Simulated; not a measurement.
Pt on the 1x1 (100) surface of rock-salt TiC (cut with top plane C + Ti), one in a 2x2 cell, energies for each (37.6 Å²). Energies are against an atom of fcc Pt, without zero-point or thermal terms; each row is named by its start.

Host crystal: rock-salt TiC, a metal or without a clear band gap (PBE).

Method: PBE (plane waves to 420 eV, PAW).

Set-up: 33 atoms, 6.6 Å thick at the start under the adsorbate (thin: gaps and levels are the slab's own); mesh 5x5x1; 0.1 eV smearing; dipole correction on; 16 atoms held, the rest relaxed; each run with such symmetry as its start has; spin-polarised, no spin-orbit, no U, no dispersion correction.

A negative adsorption energy means that the adsorbate is more stable on the surface than in its reference. Starts that drift may end in the same place. Heights count from the host atoms within 0.3 Å of the top one.

| starting site | E_ads (eV) | height (Å) | nearest host atom (Å) | bonded to | Δ work function (eV) | lateral drift (Å) | moment (μB) |
|---|---|---|---|---|---|---|---|
| top C | 1.06 | 1.89 | C 1.92 | C + 4 Ti | -0.59 | 0.0 | 0.0 |
| top Ti | 3.52 | 2.25 | Ti 2.30 | Ti | 0.34 | 0.0 | 0.0 |
| hollow C-C-Ti-Ti | 1.51 | 1.77 | C 2.21 | 2 C + 2 Ti | -0.54 | 0.0 | 0.0 |
| bridge C-Ti (span 2.2 Å) | 1.06 | 1.89 | C 1.92 | C + 4 Ti | -0.59 | 1.1 | 0.0 |
